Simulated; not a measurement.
## What biaxial strain +2.50 %, plane normal [111], relaxed out of plane does to InP

Base system: InP in the zinc blende structure (space group F-43m, No. 216; a = 5.960 Å). Axes: x, y, z lie along the cube axes.

One thing is altered: tensile biaxial strain of 2.50 % in the plane normal to [111], as in epitaxy on a mismatched substrate; the out-of-plane cell vector and the atoms relax.

All numbers come from PBE (plane waves to 420 eV, PAW, no spin-orbit coupling). Γ-centred 10×10×10 mesh, Fermi–Dirac width 0.05 eV.

- Volume per atom: 27.42 Å³ (base 26.46 Å³)
- Space group: R3m (No. 160) (base F-43m (No. 216))
- Shortest interatomic distance: 2.586 Å (base 2.581 Å)
- Energy relative to the base (free energy F): +13 meV/atom
- Pressure (mean of the normal stresses, compression positive): -1.95 GPa (base 0.00 GPa)
- Band gap: 0.16 eV (base 0.44 eV)
- Smallest direct gap: 0.18 eV (base 0.44 eV)
- Valley order (the lowest conduction-band minima on the path, energy above the VBM, named in the base's zone): Γ 0.16 eV; L along [111] 0.90 eV; L along [1-1-1] 1.29 eV (base Γ 0.44 eV; L along ⟨111⟩ 1.38 eV; X along ⟨100⟩ 1.85 eV)
- Out-of-plane strain: -1.34 %
- Ratio −ε⊥/ε∥: 0.54
- Mean in-plane stress (compression positive): -2.9 GPa

Stability against distortions was not tested. A zero or small gap of InP under biaxial strain +2.50 %, plane normal [111], relaxed out of plane can be the functional's error rather than a property of the material.

The program is an electronic-structure code.
